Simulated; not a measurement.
Response to strain in MgSe

Consider MgSe in the rock salt structure (space group Fm-3m, No. 225).

```xyz
2
Lattice="0.0000 2.7248 2.7248 2.7248 0.0000 2.7248 2.7248 2.7248 0.0000" Properties=species:S:1:pos:R:3 pbc="T T T"
Mg     0.0000     0.0000     0.0000
Se     2.7248     2.7248     2.7248
```

Cartesian axes are those of the cell as printed.

Strains are applied to the cell and any free atomic positions relax; under biaxial strain the out-of-plane vector relaxes too.

Computed with DFT with PBEsol, PAW potentials and a 420 eV plane-wave cutoff, no spin-orbit coupling.

```tsv
biaxial strain, plane normal [001], relaxed out of plane (%)	band gap (eV)
-3	1.64
-2.5	1.66
-2	?
-1.5	1.70
-1	1.73
-0.5	1.75
0	1.78
```

Question: Fit E_g = E₀ + Dε (ε in %) to the rows shown and predict the withheld row.

Answer: Least squares on the printed values gives E₀ = 1.78 eV, D = 46.2 meV per % of strain (largest residual 0.01 eV); this predicts 1.68 eV, and the run gives 1.68 eV, in agreement.

No phonon test of stability was made.
